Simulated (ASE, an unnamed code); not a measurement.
A thermal frame of CoSi2 (fluorite type), cell Co32Si64, begun in the crystal structure [in the CHGNet run: it stayed crystalline; mean temperature 300 K (target 300 K); density 4.91 g/cm³], from MD with the machine-learned potential CHGNet 0.3.0 in ASE at 300 K. All values below come from PBE (plane waves, PAW; the unnamed code).

| Property | Value |
|---|---|
| plane-wave cutoff | 420 eV |
| k-points | one point, (1/4, 1/4, 1/4) |
| Fermi-Dirac width | 0.086 eV |
| spin | not polarised; no spin-orbit coupling |

A check of the k-sampling: on the last frame of the same run a denser mesh moved the PBE forces by 0.032 eV/Å rms, the static pressure by -0.09 GPa and the free energy by 2 meV/atom. CHGNet's forces on these frames are only 0.47 times the DFT ones, so the atoms are displaced more than DFT's own dynamics would at this temperature.

```yaml
crystal:
  lattice:
    - [10.75976, 0.00000, 0.00000]
    - [0.00000, 10.75976, 0.00000]
    - [0.00000, 0.00000, 10.75976]
  atoms:
    - { symbol: Co, position: [0.00845, 0.98937, 0.01629] }
    - { symbol: Si, position: [0.13157, 0.37720, 0.39335] }
    - { symbol: Si, position: [0.13444, 0.13704, 0.38408] }
    - { symbol: Co, position: [0.01541, 0.25100, 0.25686] }
    - { symbol: Si, position: [0.14437, 0.13137, 0.14003] }
    - { symbol: Si, position: [0.12366, 0.37663, 0.13647] }
    - { symbol: Co, position: [0.26602, 0.99853, 0.26465] }
    - { symbol: Si, position: [0.39700, 0.36433, 0.12702] }
    - { symbol: Si, position: [0.38856, 0.13205, 0.14450] }
    - { symbol: Co, position: [0.25967, 0.25429, 0.01376] }
    - { symbol: Si, position: [0.38336, 0.13136, 0.39070] }
    - { symbol: Si, position: [0.38165, 0.38189, 0.39369] }
    - { symbol: Co, position: [0.01074, 0.00239, 0.51922] }
    - { symbol: Si, position: [0.13858, 0.37659, 0.88541] }
    - { symbol: Si, position: [0.12739, 0.11962, 0.89020] }
    - { symbol: Co, position: [0.00771, 0.24827, 0.77352] }
    - { symbol: Si, position: [0.13828, 0.13580, 0.64896] }
    - { symbol: Si, position: [0.11481, 0.37069, 0.63454] }
    - { symbol: Co, position: [0.25326, 0.99534, 0.76655] }
    - { symbol: Si, position: [0.37569, 0.38062, 0.63454] }
    - { symbol: Si, position: [0.36065, 0.10191, 0.63506] }
    - { symbol: Co, position: [0.24882, 0.25321, 0.51351] }
    - { symbol: Si, position: [0.37954, 0.12430, 0.88122] }
    - { symbol: Si, position: [0.38177, 0.36137, 0.87665] }
    - { symbol: Co, position: [0.00419, 0.49030, 0.00736] }
    - { symbol: Si, position: [0.12260, 0.87286, 0.38853] }
    - { symbol: Si, position: [0.14422, 0.63191, 0.37548] }
    - { symbol: Co, position: [0.00632, 0.75380, 0.27237] }
    - { symbol: Si, position: [0.12324, 0.63026, 0.13812] }
    - { symbol: Si, position: [0.13294, 0.88106, 0.15047] }
    - { symbol: Co, position: [0.25283, 0.48635, 0.25180] }
    - { symbol: Si, position: [0.36789, 0.87274, 0.13000] }
    - { symbol: Si, position: [0.38706, 0.60968, 0.13356] }
    - { symbol: Co, position: [0.24237, 0.74164, 0.01517] }
    - { symbol: Si, position: [0.36864, 0.61609, 0.37819] }
    - { symbol: Si, position: [0.37253, 0.87308, 0.38478] }
    - { symbol: Co, position: [0.00698, 0.48619, 0.51194] }
    - { symbol: Si, position: [0.13464, 0.87855, 0.88639] }
    - { symbol: Si, position: [0.13120, 0.62578, 0.88979] }
    - { symbol: Co, position: [0.99954, 0.75504, 0.75729] }
    - { symbol: Si, position: [0.11932, 0.61643, 0.63874] }
    - { symbol: Si, position: [0.13217, 0.87419, 0.63191] }
    - { symbol: Co, position: [0.26055, 0.51105, 0.76699] }
    - { symbol: Si, position: [0.36760, 0.87404, 0.63409] }
    - { symbol: Si, position: [0.37826, 0.62811, 0.63223] }
    - { symbol: Co, position: [0.24924, 0.73771, 0.51217] }
    - { symbol: Si, position: [0.39733, 0.63228, 0.88530] }
    - { symbol: Si, position: [0.36493, 0.88244, 0.89616] }
    - { symbol: Co, position: [0.50621, 0.01472, 0.01812] }
    - { symbol: Si, position: [0.63772, 0.38560, 0.39703] }
    - { symbol: Si, position: [0.64273, 0.12703, 0.38366] }
    - { symbol: Co, position: [0.52523, 0.24802, 0.27081] }
    - { symbol: Si, position: [0.63754, 0.12925, 0.14126] }
    - { symbol: Si, position: [0.64472, 0.38677, 0.14370] }
    - { symbol: Co, position: [0.76075, 0.98203, 0.25337] }
    - { symbol: Si, position: [0.87452, 0.36281, 0.13573] }
    - { symbol: Si, position: [0.87476, 0.13281, 0.13852] }
    - { symbol: Co, position: [0.75348, 0.24904, 0.01060] }
    - { symbol: Si, position: [0.88573, 0.11499, 0.38272] }
    - { symbol: Si, position: [0.88362, 0.37672, 0.38175] }
    - { symbol: Co, position: [0.50897, 0.99590, 0.49259] }
    - { symbol: Si, position: [0.63107, 0.37395, 0.87360] }
    - { symbol: Si, position: [0.61369, 0.11422, 0.86880] }
    - { symbol: Co, position: [0.49267, 0.23463, 0.74647] }
    - { symbol: Si, position: [0.62975, 0.10889, 0.61420] }
    - { symbol: Si, position: [0.61884, 0.38230, 0.63398] }
    - { symbol: Co, position: [0.74573, 0.00621, 0.75764] }
    - { symbol: Si, position: [0.87946, 0.35316, 0.64186] }
    - { symbol: Si, position: [0.87292, 0.13542, 0.63482] }
    - { symbol: Co, position: [0.75551, 0.23897, 0.51176] }
    - { symbol: Si, position: [0.87183, 0.12769, 0.87876] }
    - { symbol: Si, position: [0.88459, 0.38257, 0.89014] }
    - { symbol: Co, position: [0.50337, 0.48783, 0.01009] }
    - { symbol: Si, position: [0.63264, 0.86674, 0.37891] }
    - { symbol: Si, position: [0.62551, 0.63719, 0.39731] }
    - { symbol: Co, position: [0.50317, 0.74424, 0.25912] }
    - { symbol: Si, position: [0.63248, 0.62684, 0.13277] }
    - { symbol: Si, position: [0.62117, 0.87727, 0.12955] }
    - { symbol: Co, position: [0.77099, 0.49878, 0.26660] }
    - { symbol: Si, position: [0.88050, 0.88302, 0.12680] }
    - { symbol: Si, position: [0.89865, 0.63323, 0.14381] }
    - { symbol: Co, position: [0.75232, 0.74188, 0.01027] }
    - { symbol: Si, position: [0.88543, 0.61508, 0.38996] }
    - { symbol: Si, position: [0.87458, 0.87772, 0.38562] }
    - { symbol: Co, position: [0.50437, 0.50591, 0.51038] }
    - { symbol: Si, position: [0.62527, 0.88186, 0.89156] }
    - { symbol: Si, position: [0.63872, 0.62769, 0.87430] }
    - { symbol: Co, position: [0.50650, 0.76264, 0.75690] }
    - { symbol: Si, position: [0.62692, 0.62851, 0.63265] }
    - { symbol: Si, position: [0.63073, 0.87476, 0.63655] }
    - { symbol: Co, position: [0.75038, 0.48148, 0.76129] }
    - { symbol: Si, position: [0.87214, 0.88656, 0.63167] }
    - { symbol: Si, position: [0.88455, 0.62363, 0.63236] }
    - { symbol: Co, position: [0.75224, 0.74318, 0.52554] }
    - { symbol: Si, position: [0.88722, 0.61824, 0.89053] }
    - { symbol: Si, position: [0.87544, 0.88699, 0.88110] }
```

Problem. Give the forces on all atoms (eV/Å), the static pressure (no kinetic part).

Solution. 
```tsv
atom	Fx Fy Fz
Co1	0.273 1.749 -0.427
Si2	0.082 -0.219 -1.142
Si3	-0.113 -1.283 0.241
Co4	-1.585 -0.516 0.527
Si5	-0.579 -0.764 -0.354
Si6	0.377 -0.253 -0.647
Co7	-0.955 0.974 0.046
Si8	-0.675 0.088 1.469
Si9	-0.296 -0.113 0.107
Co10	0.009 -0.640 -0.445
Si11	-0.066 0.236 -0.278
Si12	-0.019 -1.033 -0.886
Co13	-0.317 0.811 -0.547
Si14	-0.176 0.014 0.124
Si15	0.191 0.368 0.543
Co16	0.001 0.045 -0.435
Si17	-1.297 -0.952 -0.603
Si18	1.517 0.036 1.148
Co19	-0.628 0.174 -0.143
Si20	-0.103 -0.048 0.212
Si21	2.093 1.713 -1.099
Co22	1.184 -0.094 0.536
Si23	-0.451 -0.015 0.598
Si24	0.106 0.940 0.124
Co25	0.378 1.125 1.097
Si26	0.972 0.982 0.645
Si27	-1.691 -1.468 0.311
Co28	-0.142 0.059 -0.596
Si29	0.560 -0.938 0.147
Si30	-0.396 -0.324 -0.723
Co31	0.588 0.854 0.378
Si32	1.202 -0.117 0.569
Si33	-0.657 0.787 0.023
Co34	1.564 1.037 0.090
Si35	1.218 0.634 0.173
Si36	0.459 -0.970 0.279
Co37	-0.881 1.368 0.118
Si38	-1.314 -1.023 0.164
Si39	-0.614 -0.201 -0.708
Co40	0.012 -0.125 0.321
Si41	0.739 0.533 0.083
Si42	-0.557 -0.370 0.510
Co43	-0.078 -0.745 -0.312
Si44	1.099 -0.626 -0.366
Si45	0.318 -0.026 0.647
Co46	0.212 1.062 -0.121
Si47	-0.960 -0.333 0.152
Si48	1.581 -0.947 -0.092
Co49	-0.777 -1.128 -0.431
Si50	0.054 -0.416 -0.630
Si51	-0.330 -1.110 -0.389
Co52	-1.282 1.437 -0.201
Si53	-0.145 -0.476 -0.260
Si54	-1.108 -0.791 -0.407
Co55	-0.815 1.973 0.486
Si56	1.045 1.232 0.050
Si57	0.789 -1.184 -0.412
Co58	-0.560 0.120 -0.616
Si59	0.003 0.605 0.073
Si60	0.286 -1.168 0.612
Co61	-0.792 -0.531 0.793
Si62	-1.044 -1.406 1.230
Si63	0.620 1.487 0.894
Co64	0.525 0.651 -0.815
Si65	-0.508 1.046 1.302
Si66	0.395 -1.343 -0.051
Co67	0.772 -0.467 -0.133
Si68	-0.229 2.173 -0.306
Si69	1.169 -2.112 0.746
Co70	0.105 1.749 -0.934
Si71	0.298 -0.261 0.911
Si72	-0.749 -1.285 -0.539
Co73	1.418 0.937 -1.133
Si74	-0.109 0.298 0.246
Si75	0.457 -1.076 -1.167
Co76	-0.514 0.081 -0.408
Si77	-0.060 -0.556 0.409
Si78	0.358 -0.470 0.385
Co79	-1.423 1.070 -0.841
Si80	-0.070 -1.731 0.245
Si81	-1.812 -0.734 -0.786
Co82	0.704 0.898 -0.324
Si83	0.088 1.116 0.496
Si84	0.654 -0.816 0.930
Co85	-0.422 0.259 -0.012
Si86	0.299 -0.502 -0.173
Si87	-0.530 -0.284 0.405
Co88	-0.482 -0.501 0.782
Si89	-0.243 -0.581 1.215
Si90	-0.353 0.256 -0.509
Co91	1.203 2.122 -1.139
Si92	0.648 -0.493 0.433
Si93	-0.338 -0.603 0.600
Co94	1.090 1.174 -1.567
Si95	-0.615 0.681 -0.666
Si96	0.147 -0.786 0.152
```
* **static pressure (no kinetic part)**: 1.07 GPa
